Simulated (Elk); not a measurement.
A self-consistent single point of ZrSiS (P4/nmm, 6 atoms in the cell) with Elk.

Method: LDA (PW92), all-electron FP-LAPW, Elk's shipped species files, APW+lo basis with extra local orbitals in Elk 10.2.4.

```
CELL_PARAMETERS angstrom
      3.55425     0.00000     0.00000
      0.00000     3.55425     0.00000
      0.00000     0.00000     8.11759
ATOMIC_POSITIONS crystal
  Zr 0.00000 0.50000 0.73083
  Zr 0.50000 0.00000 0.26917
  Si 0.00000 0.00000 0.00000
  Si 0.50000 0.50000 0.00000
  S  0.50000 0.00000 0.62254
  S  0.00000 0.50000 0.37746
```

Reference input (self-consistent single point, DFT, PBEsol, all-electron FP-LAPW, Elk's shipped species files, APW+lo basis with extra local orbitals): xctype = 22; rgkmax = 7.5; stype = 3; swidth = 0.00367493 Ha; ngridk = 6 6 3; tforce = true; gmaxvr = 18 1/bohr; lmaxapw = 10; lmaxo = 8; nxlo = 2; lorbcnd = true; lradstp = 2. This run's input differs from it in these lines:

```diff
@@ -4,3 +4,3 @@
 xctype
-  22
+  3
```

The program printed (abridged):

```
│ Self-consistent loop started │
│ Loop number : 1 │
 total energy                :     -8573.34905721
│ Loop number : 2 │
 total energy                :     -8573.50818744
RMS change in Kohn-Sham potential (target) :   0.9188576893E-01 (  0.1000000000E-05)
Absolute change in total energy (target)   :   0.1591302286     (  0.1000000000E-03)
│ Loop number : 3 │
 total energy                :     -8573.40938878
RMS change in Kohn-Sham potential (target) :   0.8861920428E-01 (  0.1000000000E-05)
Absolute change in total energy (target)   :   0.5901610224E-01 (  0.1000000000E-03)
│ Loop number : 4 │
   [... lines left out ...]
Absolute change in total energy (target)   :   0.1390406678E-02 (  0.1000000000E-03)
│ Loop number : 14 │
 total energy                :     -8565.01124122
RMS change in Kohn-Sham potential (target) :   0.2920513948E-06 (  0.1000000000E-05)
Absolute change in total energy (target)   :   0.1661358747E-03 (  0.1000000000E-03)
│ Loop number : 15 │
 total energy                :     -8565.01118296
RMS change in Kohn-Sham potential (target) :   0.2172581885E-06 (  0.1000000000E-05)
Absolute change in total energy (target)   :   0.1672641883E-04 (  0.1000000000E-03)
Convergence targets achieved

│ Loop number : 16 │

Energies :
 Fermi                       :     0.362657065537
 total energy                :     -8565.01119814

Density of states at Fermi energy :    23.63065484
 (states/Hartree/unit cell)

Estimated indirect band gap :   0.7286965303E-02
 from k-point     15 to k-point     15
Estimated direct band gap   :   0.7286965303E-02
 at k-point     15

Charges :
 core                        :    96.00000000
 valence                     :    44.00000000
 interstitial                :    11.00381056
 muffin-tins (core leakage)
  species :    1 (Zr)
   atom    1                 :    37.85316572     (  0.4169535249E-05)
   atom    2                 :    37.85316572     (  0.4169535249E-05)
  species :    2 (Si)
   atom    1                 :    12.19192740     (  0.1736090409E-02)
   [... lines left out ...]
   total force               :     0.00000000    0.00000000    0.00082693
   total magnitude           :     0.00082693
  atom :    2
   Hellmann-Feynman          :     0.00000000   -0.00000000    0.16469554
   IBS                       :    -0.00000000    0.00000000   -0.16552248
   total force               :     0.00000000    0.00000000   -0.00082693
   total magnitude           :     0.00082693
```

The run converged in 16 iterations. The count includes the last loop, which Elk runs after its targets are met. 

The starting cell comes from a database of computed structures (which also holds hypothetical and non-ambient phases and stackings), without a prior relaxation at this level. Values depend on the basis (sphere radii, cutoffs, local orbitals), which need not be converged. The log's line on a gap gives a spacing of levels on this mesh, which the program prints for metals too.

Cost on one core of a shared machine: roughly 2 min.
